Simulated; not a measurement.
The parent structure is AlN in the rock salt structure (space group Fm-3m, No. 225; a = 4.045 Å; a cell from a computed database, its experimental status unchecked). Axes: x, y, z lie along the cube axes.

The change: tensor shear ε_yz = −2.97 % (engineering shear γ = -0.0594), atoms relaxed at fixed cell.

Levels (PAW): PBEsol (420 eV, no spin-orbit coupling); r2SCAN (500 eV, no spin-orbit coupling); HSE06 (420 eV, without spin-orbit coupling).

One geometry, relaxed with PBEsol, under each level:

```json
[
 {"level": "PBEsol", "band gap": "3.40 eV", "lowest conduction level above the VBM at special points": "X 3.40 eV; T 4.13 eV; F₂ 4.59 eV; Σ₀ 4.59 eV", "pressure": "0.45 GPa"},
 {"level": "r2SCAN", "band gap": "4.25 eV", "lowest conduction level above the VBM at special points": "X 4.25 eV; T 5.04 eV; F₂ 5.47 eV; Σ₀ 5.47 eV", "pressure": "-1.06 GPa"},
 {"level": "HSE06", "band gap": "(withheld)", "lowest conduction level above the VBM at special points": "(withheld)", "pressure": "–"}
]
```

Q: Give the withheld HSE06 results.

A: 
- HSE06, band gap: 4.82 eV
- HSE06, lowest conduction level above the VBM at special points: X 4.82 eV; T 5.61 eV; F₂ 6.07 eV; Γ 6.62 eV

Single points use the geometry relaxed with PBEsol. Their cutoffs differ, which shifts pressures a little. The hybrid gap comes from the SCF mesh plus the semilocal run's edge points and a few special points and is an upper bound. The cells carry an imposed strain or load. No phonon test of stability was made. This is not the structure that AlN has at room temperature and ambient pressure. Labels are those of the standard path for the cell's own space group.
